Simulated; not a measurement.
**CdIn2Te4: energy against strain**

CdIn2Te4 (I-4, 34.475 Å³/atom and stress up to 0.01 GPa in the relaxed cell, c along z) under a strain ε along c (axis z), the other axes held. PBEsol in a plane-wave DFT program (PAW, default set), 420 eV, 8×8×8 Γ-centred mesh, Fermi-Dirac smearing 0.05 eV; ions are relaxed, or left where forces stay under 0.02 eV/Å, within the symmetry of each cell.

Here s stands for strain and y for E less E0.

| strain (%) | E less E0 (meV/atom) |
|---|---|
| -1.50 | 0.98 |
| -0.75 | 0.25 |
| 0.00 | 0.00 |
| 0.75 | 0.23 |
| 1.50 | 0.93 |
| 3.00 | ? |

Q: Fit y against s with a parabola, and predict the withheld value at s = 3.00.

A: Least squares gives y = 0.001 - 0.0160·s + 0.4241·s². Residuals (row less fit): 0.001, -0.002, -0.001, 0.002, -0.001; standard error 0.002 (degrees of freedom: 2). Twice the quadratic coefficient over the volume, 2 × 0.4241 meV × 10⁴ × 0.1602 / 34.475 Å³, is the elastic constant C33 = 39.4 ± 0.1 GPa (± standard error of the fit, which holds the terms cut off). At the withheld row, y = 0.001 - 0.0160 × 3.00 + 0.4241 × 3.00² = 3.770 meV/atom. The calculation gives 3.65 meV/atom, 0.120 meV/atom below the prediction (3.3 % of the range of y in the table). The row lies outside the fitted rows, so this is an extrapolation. The scatter of the fitted rows lies at the last printed digit.

A polynomial of degree 3 through the 8 other runs of the series gives 3.64 there, so most of the miss is curvature that the fit leaves out. The start is a measured cell from the literature; how it stands against other phases or cation orders wasn't checked. Spin-orbit coupling is left out, which can shift these values for the heavy elements here. Rows are the converged runs of the series near zero and its far end; series whose fitted rows scatter by over a few per cent of the range, as at a crossing or softening among them, aren't shown in this form, nor equations of state whose B0' disagrees with the runs' pressures. Most that stay on the fit to the last digits aren't either.
